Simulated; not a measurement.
**bcc Ta (1 1 1) on zinc-blende InSb (1 1 1) (film strained to the substrate, faces as cut)**

A periodic stack without vacuum, bcc Ta (1 1 1) on zinc-blende InSb (1 1 1) (film strained to the substrate, faces as cut): substrate slab In4Sb4, film Ta10, surface cells [[0, -1], [1, -1]] and [[0, -1], [1, -1]], film strained by 0.0 and 0.0 %, faces Sb/In and Ta/Ta as cut (like faces can put a slab off its formula).

The start was prepared with a machine-learned potential, and the result is one local minimum, with the in-plane cell held and forces under 0.04 eV/Å; the film can end far from its bulk form.

Level of theory: PBE (plane waves to 420 eV, PAW). Spin–orbit coupling is left out; the runs are not spin-polarised. Its k-point mesh 8×8×1, Fermi–Dirac width 0.05 eV.

```
Quantity                                                                                   Result
--------------------------------------------------------------------------------  ---------------
interface area                                                                            19.1 Å²
period                                                                                    23.91 Å
gaps between the outermost planes at the two interfaces                           1.03 and 0.93 Å
In–Ta contacts across the interfaces within 1.22 times the sum of covalent radii   8, mean 3.08 Å
Sb–Ta contacts across the interfaces within 1.22 times the sum of covalent radii   8, mean 3.03 Å
```

```
In2Ta5Sb2
1.0
    4.69340    -0.00316    -0.08328
    2.34667     4.05972    -0.20642
    0.38446     0.96736    23.88401
In Sb Ta
4 4 10
Direct
  0.84336   0.02355   0.11181
  0.17771   0.35765   0.28163
  0.51200   0.69017   0.44254
  0.50486   0.68773   0.57977
  0.17579   0.35564   0.01700
  0.17706   0.35679   0.16260
  0.51162   0.69094   0.32280
  0.84406   0.02269   0.49860
  0.17267   0.35461   0.65807
  0.83901   0.02138   0.62275
  0.83998   0.02127   0.73980
  0.50637   0.68782   0.70125
  0.50739   0.68838   0.81991
  0.17367   0.35480   0.77858
  0.17466   0.35533   0.89644
  0.84101   0.02187   0.85967
  0.84212   0.02218   0.97803
  0.50843   0.68875   0.94166
```
